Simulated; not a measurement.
Consider LaCuSeO (space group P4/nmm, No. 129; a = 4.0162 Å, c = 8.6367 Å).

Levels (PAW): PBEsol (420 eV, no spin-orbit coupling); PBEsol+SOC (420 eV, spin-orbit coupling included).

The geometry is relaxed with PBEsol.

| Property | Value |
|---|---|
| PBEsol valence-band top at Γ | 0.00, 0.00, -0.56 eV |
| PBEsol band gap | 1.42 eV |
| PBEsol gap character | direct at Γ |

### Question
Predict the valence-band top at Γ, band gap and gap character from PBEsol+SOC.

### Answer
The valence-band top at Γ (three highest Kramers pairs, from the VBM) goes from 0.00, 0.00, -0.56 eV to 0.00, -0.12, -0.64 eV; the band gap decreases by 0.07 eV (1.42 eV → 1.35 eV); the gap character is still direct at Γ.

Single points use the geometry relaxed with PBEsol. The spin-orbit shifts are approximate. Stability against distortions was not tested. No Hubbard U is applied. The runs without spin-orbit coupling are not spin-polarised.
